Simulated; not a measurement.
**zinc-blende BAs: the defect N on the As site + B vacancy (N_As+V_B)**

These are PBE, PAW (plane waves to 420 eV) values and carry that method's errors. The supercell holds 64 host sites (2×2×2 repeats of a cell of 8 atoms), with a 2×2×2 shifted k-point sampling for the final energies. Sites at the start: the As site; B 2.08 Å away. Charged cells carry a point-charge image correction with potential alignment at far atoms. Dielectric constants: PBE linear response of the host. Host gap at this level: 1.20 eV. A cell of this size leaves errors of a few tenths of an eV. The semilocal functional narrows the gap, so deep levels can fall outside it. Spin–orbit coupling is left out. Each state is the lowest found from its start.

The name describes the start; the neighbours show where the atoms ended.

Charges with a result: 0, −1. Others weren't obtained, and one of them could lie lower, also by skipping a charge.

```tsv
charge	moment (μB)	largest move off a lattice site (Å)	neighbours of the last N atom of the defect at the end (Å)	image correction with alignment (eV)	above the lowest spin state (eV)
0†	fractional	0.48	B 1.56, B 1.56, B 1.56, As 3.02, As 3.02, As 3.02	0.00	0.00
−1†	fractional	0.46	B 1.56, B 1.56, B 1.56, As 3.02, As 3.02, As 3.02	0.60	0.00
−1†	not spin-polarised	0.46	B 1.56, B 1.56, B 1.56, As 3.02, As 3.02, As 3.02	0.60	0.01
```

† Not settled in this cell, so no level is given: charge 0: fractional moment, a level filled in part; charge −1: fractional moment, a level filled in part.

Starting moments that weren't kept: charge 0 began with 1 μB and ended with 0.5; charge −1 began with 2 μB and ended with 0.5.

Flagged in the runs: a strain field that reaches the edge of the cell.

All states together cost roughly 90 core-minutes.
